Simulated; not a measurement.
Starting geometry of a relaxation of a model of amorphous hafnium silicate (Hf$_{10}$Si$_{10}$O$_{40}$), as a machine-learned potential (CHGNet) left it. It is a model cell: composition and starting density were chosen by hand, and all elements were melted together.

```yaml
crystal:
  lattice:
    - [9.40660, 0.00000, 0.00000]
    - [0.00000, 9.40660, 0.00000]
    - [0.00000, 0.00000, 9.40660]
  atoms:
    - { symbol: Hf, position: [0.94637, 0.70167, 0.03541] }
    - { symbol: Hf, position: [0.93100, 0.25499, 0.47310] }
    - { symbol: Hf, position: [0.45450, 0.83784, 0.95775] }
    - { symbol: Hf, position: [0.98571, 0.56512, 0.66057] }
    - { symbol: Hf, position: [0.26740, 0.73765, 0.25944] }
    - { symbol: Hf, position: [0.09722, 0.93738, 0.56205] }
    - { symbol: Hf, position: [0.77975, 0.29196, 0.77846] }
    - { symbol: Hf, position: [0.25629, 0.31179, 0.57540] }
    - { symbol: Hf, position: [0.42505, 0.28015, 0.97293] }
    - { symbol: Hf, position: [0.58471, 0.22259, 0.38343] }
    - { symbol: Si, position: [0.49966, 0.54480, 0.48086] }
    - { symbol: Si, position: [0.75301, 0.93449, 0.80270] }
    - { symbol: Si, position: [0.21215, 0.58592, 0.95008] }
    - { symbol: Si, position: [0.23542, 0.22962, 0.27577] }
    - { symbol: Si, position: [0.23835, 0.07361, 0.84244] }
    - { symbol: Si, position: [0.75230, 0.92596, 0.47865] }
    - { symbol: Si, position: [0.77280, 0.22417, 0.12127] }
    - { symbol: Si, position: [0.03097, 0.03664, 0.08828] }
    - { symbol: Si, position: [0.79508, 0.61152, 0.35259] }
    - { symbol: Si, position: [0.60831, 0.55353, 0.78797] }
    - { symbol: O, position: [0.27761, 0.73694, 0.90034] }
    - { symbol: O, position: [0.12450, 0.11328, 0.21165] }
    - { symbol: O, position: [0.37427, 0.62245, 0.39521] }
    - { symbol: O, position: [0.84339, 0.82173, 0.90073] }
    - { symbol: O, position: [0.95562, 0.34000, 0.67147] }
    - { symbol: O, position: [0.29791, 0.22724, 0.77774] }
    - { symbol: O, position: [0.52857, 0.60591, 0.64047] }
    - { symbol: O, position: [0.62526, 0.02079, 0.40786] }
    - { symbol: O, position: [0.71797, 0.87642, 0.64117] }
    - { symbol: O, position: [0.59506, 0.21982, 0.13400] }
    - { symbol: O, position: [0.18426, 0.49572, 0.62546] }
    - { symbol: O, position: [0.13329, 0.33402, 0.37506] }
    - { symbol: O, position: [0.57326, 0.38067, 0.83057] }
    - { symbol: O, position: [0.31866, 0.30861, 0.14938] }
    - { symbol: O, position: [0.78048, 0.78073, 0.38916] }
    - { symbol: O, position: [0.90568, 0.52299, 0.45483] }
    - { symbol: O, position: [0.18776, 0.86509, 0.39586] }
    - { symbol: O, position: [0.35851, 0.16936, 0.38598] }
    - { symbol: O, position: [0.31813, 0.45815, 0.92626] }
    - { symbol: O, position: [0.11015, 0.15311, 0.56421] }
    - { symbol: O, position: [0.15484, 0.61038, 0.11880] }
    - { symbol: O, position: [0.82130, 0.32215, 0.98912] }
    - { symbol: O, position: [0.08764, 0.08504, 0.92991] }
    - { symbol: O, position: [0.89916, 0.02500, 0.47170] }
    - { symbol: O, position: [0.05547, 0.86601, 0.11606] }
    - { symbol: O, position: [0.00105, 0.76838, 0.63213] }
    - { symbol: O, position: [0.36224, 0.05970, 0.96648] }
    - { symbol: O, position: [0.24178, 0.95415, 0.72123] }
    - { symbol: O, position: [0.04672, 0.57629, 0.88232] }
    - { symbol: O, position: [0.42450, 0.82518, 0.16157] }
    - { symbol: O, position: [0.45881, 0.37556, 0.50306] }
    - { symbol: O, position: [0.83656, 0.60902, 0.18436] }
    - { symbol: O, position: [0.63881, 0.53452, 0.37559] }
    - { symbol: O, position: [0.82827, 0.08881, 0.78363] }
    - { symbol: O, position: [0.86137, 0.07229, 0.10692] }
    - { symbol: O, position: [0.77816, 0.52958, 0.75349] }
    - { symbol: O, position: [0.80057, 0.27165, 0.28902] }
    - { symbol: O, position: [0.60195, 0.96332, 0.87894] }
    - { symbol: O, position: [0.71952, 0.26092, 0.55134] }
    - { symbol: O, position: [0.56987, 0.66113, 0.91424] }
```

Calculation: PBE, scalar-relativistic without spin-orbit coupling (plane waves to 420 eV, PAW). Sampling: the zone centre alone; Fermi-Dirac width 0.02 eV; no spin polarisation. The cell may change its volume, not its shape.

Neighbours within Hf-Hf 3.34 Å, Hf-Si 2.89 Å, Hf-O 2.64 Å, Si-Si 2.60 Å, Si-O 1.90 Å, O-O 1.58 Å count as bonded. Two cations that share two anions don't count as bonded, nor two that share one unless they lie closer than Hf-Hf 3.25 Å, Hf-Si 2.81 Å, Si-Si 2.38 Å.

Q: What does the relaxation do?

A: The energy falls by 5 meV/atom in 10 steps, and the largest force component goes from 0.40 to 0.017 eV/Å. Self-consistency was reached. The volume changes by +0.9 %, to 839.8 Å³ (the energy change holds a step of up to some meV/atom where a fresh plane-wave basis is taken at the new cell). Stress components of up to 0.8 GPa stay. Mean coordination at one set of cut-offs (metal atoms count anions alone where O, N, F or Cl are present): Hf 5.60 to 5.60, Si 4.00 to 4.00, O 2.40 to 2.40.

Q: Which 12 atoms move most, and how (Å, apart from the cell's own change and a common shift)?

A: 
```json
[
 {"atom": "O22", "dx": "-0.28", "dy": "0.10", "dz": "0.20"},
 {"atom": "O34", "dx": "-0.24", "dy": "-0.13", "dz": "-0.18"},
 {"atom": "O48", "dx": "-0.32", "dy": "0.02", "dz": "0.05"},
 {"atom": "O58", "dx": "0.17", "dy": "0.10", "dz": "0.13"},
 {"atom": "O46", "dx": "-0.13", "dy": "-0.02", "dz": "-0.19"},
 {"atom": "O43", "dx": "0.00", "dy": "0.07", "dz": "0.19"},
 {"atom": "O40", "dx": "-0.01", "dy": "0.01", "dz": "-0.19"},
 {"atom": "O54", "dx": "0.17", "dy": "-0.04", "dz": "-0.07"},
 {"atom": "O21", "dx": "0.17", "dy": "0.08", "dz": "-0.02"},
 {"atom": "O35", "dx": "-0.15", "dy": "-0.07", "dz": "0.06"},
 {"atom": "Hf3", "dx": "0.15", "dy": "0.02", "dz": "0.07"},
 {"atom": "O49", "dx": "0.13", "dy": "0.10", "dz": "-0.02"}
]
```
